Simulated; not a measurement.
**A computed series for HfO2: response to strain**

Base system: HfO₂ in the fluorite structure (space group Fm-3m, No. 225).

```xyz
3
Lattice="0.0000 2.5488 2.5488 2.5488 0.0000 2.5488 2.5488 2.5488 0.0000" Properties=species:S:1:pos:R:3 pbc="T T T"
Hf     0.0000     0.0000     0.0000
O      1.2744     1.2744     1.2744
O      3.8232     3.8232     3.8232
```

Cartesian axes are those of the cell as printed.

Strains are applied to the cell and any free atomic positions relax; under biaxial strain the out-of-plane vector relaxes too.

Method: PBE (PAW, spin-orbit coupling left out).

| biaxial strain, plane normal [001], relaxed out of plane (%) | out-of-plane strain (%) |
|---|---|
| 0 | 0.00 |
| 0.5 | ? |
| 1 | -0.34 |
| 2 | -0.65 |
| 2.5 | -0.80 |
| 3 | -0.94 |

Fit ε⊥ = −νε + γε² (strains in %) to the rows shown and predict the withheld row.

Least squares on the printed values gives ν = 0.35 (the biaxial Poisson response) and γ = 0.013 (largest residual 0.00 %); this predicts -0.17 %, and the run gives -0.17 %, in agreement.

No phonon test of stability was made. This is not the structure that HfO2 has at room temperature and ambient pressure.
